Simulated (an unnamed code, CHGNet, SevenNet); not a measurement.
# L1₂ (Cu3Au-type) Ni₃Si: formation enthalpy by level of theory

No measured value is used here.

```csv
level (code),value (eV/atom)
CHGNet 0.3.0,-0.445
CHGNet-r²SCAN,-0.464
SevenNet-l3i5,-0.455
LDA (unnamed code),(withheld)
PBE (unnamed code),-0.457
PBEsol (unnamed code),(withheld)
r²SCAN (unnamed code),(withheld)
HSE06 (unnamed code),-0.402
PBE0 (unnamed code),-0.420
```

Question: What belongs in the gaps?

Answer: 
- LDA (unnamed code), value (eV/atom): -0.549
- PBEsol (unnamed code), value (eV/atom): -0.530
- r²SCAN (unnamed code), value (eV/atom): -0.437

CHGNet 0.3.0: the energies of CHGNet 0.3.0 can hold anion corrections fitted to measured formation enthalpies. HSE06, PBE0: the run has no spin polarisation, so it can have missed a magnetic state. Each level is taken at its own relaxed cell. Cutoffs and k meshes differ between the levels. The unnamed code's density-functional and Hartree–Fock values are scalar-relativistic unless marked +SOC, with PAW data made under PBE.

Machine-learned potentials (CHGNet 0.3.0, CHGNet-r²SCAN, SevenNet-l3i5) are trained on DFT data: a solid inside that data is no test of them.
